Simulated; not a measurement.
Worked example: self-consistent single point of a (001) slab of Ba2HfS4 (cut from a parent of space group no. 139; 14 atoms in the cell) in the unnamed code.

Method: PBEsol, default PAW files made with PBE (plane waves; the unnamed code).

```
CELL_PARAMETERS angstrom
      4.96202     0.00000     0.00000
      0.00000     4.96202     0.00000
      0.00000     0.00000    27.08169
ATOMIC_POSITIONS crystal
  Ba 0.00000 0.00000 0.26973
  Ba 0.50000 0.50000 0.73028
  Hf 0.00000 0.00000 0.64678
  S  0.00000 0.50000 0.64678
  S  0.50000 0.00000 0.64678
  S  0.50000 0.50000 0.25848
  S  0.00000 0.00000 0.74152
  Ba 0.50000 0.50000 0.56329
  Ba 0.00000 0.00000 0.43671
  Hf 0.50000 0.50000 0.35322
  S  0.50000 0.00000 0.35322
  S  0.00000 0.50000 0.35322
  S  0.00000 0.00000 0.55205
  S  0.50000 0.50000 0.44795
```

Reference input (self-consistent single point, DFT, PBEsol, plane waves, default PAW files made with PBE): basis.ecutwfc = 420 eV; kpoints.mp_grid.grid = 3 3 1; hamiltonian.xc = pbesol; hamiltonian.pseudopotentials = {kind: paw} (the program's default PAW files); scf.occupations.method = fermi_dirac; scf.occupations.width = 0.05 eV. This run's input differs from it in these lines:

Unnamed-code input:
```diff
@@ -24,3 +24,3 @@
 kpoints:
-  mp_grid: { grid: [3, 3, 1] }
+  mp_grid: { grid: [6, 6, 1] }
 hamiltonian:
```

Output (repeated stretches shortened):

```
SCF iter   1: F=—  HF=-61752.025641 eV  |F-HF|=—  |Δ(HF+E_count)|=         —  Δρ=3.73e-3  dr2=2.18e-1  ethr=1.77e-3  ⟨swp⟩=11.2  Hψ=4184  notcnv=0  defer=2
all-band conjugate gradients solve this SCF's bands
preconditioner: auto → Resta (q_TF=auto, 2.103 Å⁻¹)
SCF iter   2: F=—  HF=-61751.985626 eV  |F-HF|=—  |Δ(HF+E_count)|=   4.00e-2  Δρ=1.16e-3  dr2=1.53e-2  ethr=1.56e-4  ⟨swp⟩=3.1  Hψ=1347  notcnv=0  defer=76
   [... lines left out ...]
SCF iter   6: F=—  HF=-61751.987262 eV  |F-HF|=—  |Δ(HF+E_count)|=   5.26e-4  Δρ=2.90e-5  dr2=7.74e-6  ethr=5.40e-8  ⟨swp⟩=2.1  Hψ=1515  notcnv=0  defer=76
SCF iter   7: F=—  HF=-61751.987265 eV  |F-HF|=—  |Δ(HF+E_count)|=   3.05e-6  Δρ=1.07e-5  dr2=9.63e-7  ethr=5.53e-9  ⟨swp⟩=2.0  Hψ=1463  notcnv=0  defer=76
SCF iter   8: F=—  HF=-61751.987267 eV  |F-HF|=—  |Δ(HF+E_count)|=   1.71e-6  Δρ=3.34e-6  dr2=1.17e-7  ethr=6.88e-10  ⟨swp⟩=2.0  Hψ=1464  notcnv=0  defer=76
SCF iter   9: F=-61751.987267 eV  HF=-61751.987267 eV  |F-HF|=6.82e-9  |Δ(HF+E_count)|=   1.55e-7  Δρ=9.31e-7  dr2=1.01e-8  ethr=7.14e-11  ⟨swp⟩=15.6  Hψ=4496  notcnv=0
SCF 1 converged in 9 iterations: F = -61751.987267 eV  dr2 = 1.01e-8
Free energy (F): -61751.987267 eV
Internal energy: -61751.987201 eV  (E = F + TS)
E sigma→0 (E₀):  -61751.987234 eV
Entropy (-TS):   -0.000066 eV (-0.005 meV/atom)
Fermi energy:    2.964872 eV
--- Forces (eV/Å), atoms counted from 1 ---
  atom   1  Ba     0.00000000     0.00000000     0.57345259
  atom   2  Ba     0.00000000     0.00000000    -0.57345259
  atom   3  Hf     0.00000000     0.00000000     0.28096489
  atom   4  S      0.00000000     0.00000000     0.03939246
  atom   5  S      0.00000000     0.00000000     0.03939246
  atom   6  S      0.00000000     0.00000000     0.18045700
  atom   7  S     -0.00000000     0.00000000    -0.18045700
  atom   8  Ba    -0.00000000     0.00000000     0.01902942
   [... lines left out ...]
  atom  14  S      0.00000000     0.00000000     0.05952034
--- Stress (GPa, compression-positive) ---
       -2.118556       0.000000       0.000000
        0.000000      -2.118556       0.000000
        0.000000       0.000000      -1.623134
  P = ⅓ Tr σ = -1.9534 GPa (-19.534 kbar)
  The stress holds the Pulay correction. Without it, at fixed plane waves, as pw.x and ABINIT print it: P = -1.9591 GPa
```

The run converged in 9 iterations. Against the reference run the free energy goes down by 11.3 meV/atom, the largest force hardly changes (0.576 to 0.573 eV/Å) and the gap on the mesh goes from 0.849 to 0.870 eV.

The starting cell comes from a database of computed structures (which also holds hypothetical and non-ambient phases and stackings), without a prior relaxation at this level. The slab is cut from that crystal, and its faces are unrelaxed. Its lattice was rescaled by up to half a per cent. Spin-orbit coupling is off. Spin polarisation is off, though cut faces can carry moments; a gap of a slab can lie between surface states.

Cost on one core of a shared machine: roughly 40 s.
